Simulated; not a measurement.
# Sn: strain tensor (xx, yy, zz, yz, xz, xy) = (+2.40, +0.55, +1.34, −1.24, +1.17, +0.12) %

Base system: Sn (space group I4_1/amd, No. 141; a = 5.9496 Å, c = 3.2135 Å; relaxed with 0.1 eV smearing). Axes: x, y, z lie along a, b, c of the conventional cell.

It is then changed as follows: the symmetric strain tensor [0.0240 0.0012 0.0117; 0.0012 0.0055 -0.0123; 0.0117 -0.0123 0.0134], atoms relaxed at fixed cell.

Calculations: DFT with PBE, PAW potentials and a 420 eV plane-wave cutoff, no spin-orbit coupling, earlier PAW set. Γ-centred 20×20×20 mesh, Fermi–Dirac width 0.1 eV.

The shortest interatomic distance increases by 0.0394 Å, from 3.081 Å to 3.121 Å and the energy rises by 9.0 meV/atom. The pressure (mean of the normal stresses, compression positive) goes from zero to -1.8 GPa and the band gap remains zero. The largest internal atomic displacement amounts to 0.061 Å and the stress (xx, yy, zz, yz, xz, xy; compression positive) is (-1.9, -1.7, -1.7, 0.4, -0.4, 0.0) GPa.

Final structure:

```
CELL_PARAMETERS angstrom
     -3.02406     2.96790     1.55691
      3.06150    -3.00759     1.69970
      3.03090     3.01443    -1.63039
ATOMIC_POSITIONS crystal
  Sn 0.76998 0.26951 0.50243
  Sn 0.98002 0.98049 0.99757
```

Whether these cells are dynamically stable was not tested.
